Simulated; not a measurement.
Band offsets of CdS less MgSe at a (110) junction, both in the zinc blende type (MgSe and CdS held in this type, which need not be the stable form) on the lattice of Ge, plain interfaces, from a 7/7 superlattice relaxed at PBE. Every level ran on that geometry; hybrids on coarser meshes.

Levels used, each named beside its values: PBE (plane waves to 420 eV, PAW); r2SCAN (plane waves to 500 eV, PAW); HSE06 (plane waves to 420 eV, PAW); HSE06 with spin-orbit coupling (plane waves to 420 eV, PAW). Geometries and values that name no level are of the first. Values not marked SOC have no spin–orbit coupling; PBE gaps are too small against experiment. Its k-point mesh 6×4×1, Fermi–Dirac width 0.01 eV. HSE06 ran on meshes of its own (5×4×5, 4×3×1, 4×3×4); its edges and gaps are taken over the mesh and over extra points off it, mostly where PBE has its edges.

```csv
level,valence offset (eV),conduction offset (eV),alignment
PBE,+0.18,–,–
r2SCAN,+0.20,-1.47,type I
HSE06+SOC,(withheld),(withheld),(withheld)
```

Some entries are withheld; supply them.


- HSE06+SOC, valence offset (eV): +0.07
- HSE06+SOC, conduction offset (eV): -1.25
- HSE06+SOC, alignment: type I

Against the last row, PBE's valence offset differs by +0.11 eV (PBE less that row).
